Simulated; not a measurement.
A self-consistent single point of P2O5 (Pnma, 28 atoms in the cell) with the unnamed code

Method of the run: r2SCAN, default PAW files made with PBE (plane waves; the unnamed code).

The input file:

Unnamed-code input:
```yaml
# P2O5
crystal:
  lattice:
    - [9.365681, 0.000000, 0.000000]
    - [0.000000, 5.012618, 0.000000]
    - [0.000000, 0.000000, 7.285546]
  atoms:
    - { symbol: O, position: [0.862800, 0.250000, 0.345300] }
    - { symbol: O, position: [0.137200, 0.750000, 0.654700] }
    - { symbol: O, position: [0.362800, 0.250000, 0.154700] }
    - { symbol: O, position: [0.637200, 0.750000, 0.845300] }
    - { symbol: O, position: [0.780900, 0.250000, 0.996500] }
    - { symbol: O, position: [0.219100, 0.750000, 0.003500] }
    - { symbol: O, position: [0.280900, 0.250000, 0.503500] }
    - { symbol: O, position: [0.719100, 0.750000, 0.496500] }
    - { symbol: P, position: [0.741100, 0.250000, 0.208200] }
    - { symbol: P, position: [0.258900, 0.750000, 0.791800] }
    - { symbol: P, position: [0.241100, 0.250000, 0.291800] }
    - { symbol: P, position: [0.758900, 0.750000, 0.708200] }
    - { symbol: O, position: [0.637800, 0.999200, 0.216700] }
    - { symbol: O, position: [0.362200, 0.499200, 0.783300] }
    - { symbol: O, position: [0.137800, 0.500800, 0.283300] }
    - { symbol: O, position: [0.862200, 0.000800, 0.716700] }
    - { symbol: O, position: [0.362200, 0.000800, 0.783300] }
    - { symbol: O, position: [0.637800, 0.500800, 0.216700] }
    - { symbol: O, position: [0.862200, 0.499200, 0.716700] }
    - { symbol: O, position: [0.137800, 0.999200, 0.283300] }
    - { symbol: P, position: [0.901100, 0.250000, 0.843300] }
    - { symbol: P, position: [0.098900, 0.750000, 0.156700] }
    - { symbol: P, position: [0.401100, 0.250000, 0.656700] }
    - { symbol: P, position: [0.598900, 0.750000, 0.343300] }
    - { symbol: O, position: [0.053000, 0.250000, 0.911000] }
    - { symbol: O, position: [0.947000, 0.750000, 0.089000] }
    - { symbol: O, position: [0.553000, 0.250000, 0.589000] }
    - { symbol: O, position: [0.447000, 0.750000, 0.411000] }
basis:
  ecutwfc: 500.0 eV
kpoints:
  mp_grid: { grid: [3, 4, 3] }
hamiltonian:
  xc: r2scan
  pseudopotentials: { kind: paw }
scf:
  occupations: { method: gaussian, width: 0.1 eV }
output:
  forces: true
  eigenvalues: true
  stress: true
```

The program printed (abridged):

```
WARN dft: RAYON_NUM_THREADS=1 ignored (pool sized by the plan → 1); use --threads N
Pseudopotentials: kind: paw
Pseudopotential: O, paw, valence charge 6
Pseudopotential: P, paw, valence charge 5
Crystal: 28 atoms, lattice volume = 342.031 Å³
Basis set: ecut = 500 eV, 8671 PW (Γ), exchange–correlation on 288×160×216 points (64 copies of the dense FFT grid, shifted against one another)
Bands: 108, of which v1, the nominal top of the filled ones, is band 80 counted from 1 (79 counted from 0)
Symmetry: 8 space group operations
Space group: Pnma (ITA 62), of the structure as read, at distance tolerance 7.0e-5 Å
k-points: 12 of 36
PAW frozen core: O, regenerated for the run's functional
PAW frozen core: P, regenerated for the run's functional
Initial density: superposition of atomic densities (neutral atoms: chi_scale 0, normalization atom), corrected by the library's trained network
Initial wavefunctions: pseudopotential atomic-orbital guess
Eigensolver: davidson
Functional: x = r2scan, c = r2scan; τ floored in thin density (d = 2e-4 eV/Å³)
SCF iter   1: F=—  HF=-17450.550620 eV  |F-HF|=—  |Δ(HF+E_count)|=         —  Δρ=9.95e-3  dr2=3.81e-1  dr2_τ=2.62e0  ethr=1.77e-3  ⟨swp⟩=7.8  Hψ=7117  notcnv=0  defer=65
all-band conjugate gradients solve this SCF's bands
preconditioner: auto → Resta (q_TF=auto, 2.404 Å⁻¹)
SCF iter   2: F=—  HF=-17451.043055 eV  |F-HF|=—  |Δ(HF+E_count)|=   4.92e-1  Δρ=5.73e-3  dr2=7.59e-2  dr2_τ=9.28e-3  ethr=2.38e-4  ⟨swp⟩=2.0  Hψ=2472  notcnv=0  defer=272
SCF iter   3: F=—  HF=-17451.030081 eV  |F-HF|=—  |Δ(HF+E_count)|=   1.30e-2  Δρ=1.94e-3  dr2=1.22e-2  dr2_τ=2.23e-3  ethr=4.74e-5  ⟨swp⟩=2.0  Hψ=1865  notcnv=0  defer=272
SCF iter   4: F=—  HF=-17451.028422 eV  |F-HF|=—  |Δ(HF+E_count)|=   1.66e-3  Δρ=6.60e-4  dr2=9.58e-4  dr2_τ=2.99e-4  ethr=7.64e-6  ⟨swp⟩=3.0  Hψ=2049  notcnv=0  defer=272
SCF iter   5: F=—  HF=-17451.028325 eV  |F-HF|=—  |Δ(HF+E_count)|=   9.71e-5  Δρ=1.93e-4  dr2=7.00e-5  dr2_τ=2.13e-5  ethr=5.99e-7  ⟨swp⟩=3.0  Hψ=2104  notcnv=0  defer=272
SCF iter   6: F=—  HF=-17451.028591 eV  |F-HF|=—  |Δ(HF+E_count)|=   2.66e-4  Δρ=6.03e-5  dr2=1.04e-5  dr2_τ=1.30e-6  ethr=4.38e-8  ⟨swp⟩=2.2  Hψ=2098  notcnv=0  defer=272
SCF iter   7: F=—  HF=-17451.028591 eV  |F-HF|=—  |Δ(HF+E_count)|=   1.63e-7  Δρ=2.23e-5  dr2=1.37e-6  dr2_τ=2.11e-7  ethr=6.49e-9  ⟨swp⟩=2.9  Hψ=1902  notcnv=0  defer=272
SCF iter   8: F=—  HF=-17451.028591 eV  |F-HF|=—  |Δ(HF+E_count)|=   2.85e-7  Δρ=6.11e-6  dr2=1.22e-7  dr2_τ=1.33e-8  ethr=8.58e-10  ⟨swp⟩=2.8  Hψ=1909  notcnv=0  defer=272
SCF iter   9: F=-17451.028591 eV  HF=-17451.028591 eV  |F-HF|=1.13e-9  |Δ(HF+E_count)|=   3.84e-8  Δρ=2.04e-6  dr2=1.21e-8  dr2_τ=2.06e-9  ethr=6.25e-11  ⟨swp⟩=15.7  Hψ=7580  notcnv=0
SCF 1 converged in 9 iterations: F = -17451.028591 eV  dr2 = 1.21e-8
SCF converged after 9 iterations
Free energy (F): -17451.028591 eV
Harris-Foulkes:  -17451.028591 eV  (|F-HF|=1.13e-9)
Internal energy: -17451.028591 eV  (E = F + TS)
E sigma→0 (E₀):  -17451.028591 eV
Fermi energy:    5.309815 eV
--- Per-component energies (eV) ---
  E_band       = -900.862804
  E_kinetic    = 4163.761859
  E_local      = -9911.873212  (includes V_loc(G=0)·N_el)
  E_nonlocal   = 1179.058417
  E_hartree    = 3482.424042
  E_xc         = -1939.822332
  E_vxc        = -2655.264769  (∫ρ·V_xc dr)
  E_paw        = -7811.950165  (= ΣΔE_a)
  E_vpaw       = -811.863157  (= ΣTr[D̂ρ^β])
  E_aug_tail   = 0.021523  (compensation charges beyond the density's cutoff)
  E_vtau       = 170.445801  (kinetic-family band-sum trace: ∫τ·v_τ [+ j·A + Jᵃ·Aᵃ] dr)
  E_ewald      = -6611.283168
  E_core_change = -1.365556  (= ΣΔE_core)
  E_smearing   = -0.000000  (= −TS)
  E_closure    = 0.000000  (closes the sum)
  Σ components = -17451.028591   (vs F -17451.028591, Δ=0.00e0)
--- Forces (eV/Å), atoms counted from 1 ---
  atom   1  O     -3.03243492    -0.00000000    -2.58079508
  atom   2  O      3.03243492     0.00000000     2.58079508
  atom   3  O     -3.03243492     0.00000000     2.58079508
  atom   4  O      3.03243492    -0.00000000    -2.58079508
  atom   5  O     -0.19613936    -0.00000000    -0.20023291
  atom   6  O      0.19613936     0.00000000     0.20023291
   [... 17 lines left out ...]
  atom  24  P     -2.12785261    -0.00000000     1.11561688
  atom  25  O     -2.75659680    -0.00000000    -1.20441447
  atom  26  O      2.75659680     0.00000000     1.20441447
  atom  27  O     -2.75659680     0.00000000     1.20441447
  atom  28  O      2.75659680    -0.00000000    -1.20441447
  max |Σ_I F_I| component: 1.78e-15 eV/Å
--- Stress (GPa, compression-positive) ---
      -15.903161      -0.000000       0.000000
       -0.000000      -7.637113       0.000000
        0.000000       0.000000     -10.728830
  P = ⅓ Tr σ = -11.4230 GPa (-114.230 kbar)
  The stress holds the Pulay correction. Without it, at fixed plane waves, as pw.x and ABINIT print it: P = -11.5046 GPa
--- Band table (eV; the first three rows and the last of 12) ---
  k-point 0: bands = ["-20.9337", "-20.8669", "-20.1910", "-20.1909", "-19.4446", "-19.4021", "-18.2827", "-18.2744", "-18.2541", "-18.2536", "-18.1930", "-18.1823", "-16.1908", "-16.0949", "-15.9669", "-15.7476", "-15.3837", "-15.3474", "-15.3320", [...]
  k-point 1: bands = ["-20.8156", "-20.7534", "-20.4933", "-20.4455", "-19.0581", "-19.0140", "-18.4789", "-18.4477", "-18.2755", "-18.2693", "-18.2609", "-18.2592", "-16.1053", "-16.0006", "-15.9894", "-15.8216", "-15.3471", "-15.3358", "-15.3337", [...]
  k-point 2: bands = ["-20.7549", "-20.6957", "-19.9870", "-19.9853", "-19.6990", "-19.6914", "-18.6695", "-18.6681", "-18.2609", "-18.2608", "-18.2013", "-18.1924", "-16.0362", "-15.9636", "-15.9163", "-15.7452", "-15.3807", "-15.3280", "-15.3091", [...]
  k-point 11: bands = ["-20.2554", "-20.2554", "-20.2446", "-20.2446", "-19.4307", "-19.4307", "-19.4267", "-19.4267", "-18.2206", "-18.2206", "-18.2161", "-18.2161", "-15.8587", "-15.8587", "-15.8344", "-15.8344", "-15.3400", "-15.3400", [...]
```

The run converged in 9 iterations.

The starting cell comes from a database of published, mostly measured structures (it also holds non-ambient and calculated ones), without a prior relaxation at this level. Its lattice was rescaled by a random factor within 2.5 % of one. With a pressure of about -11 GPa the cell is away from its equilibrium volume at this level. Forces in this geometry exceed 1 eV/Å. The unnamed code's pressure includes its estimate of the finite-basis (Pulay) stress.

Cost on one core of a shared machine: roughly 40 s.
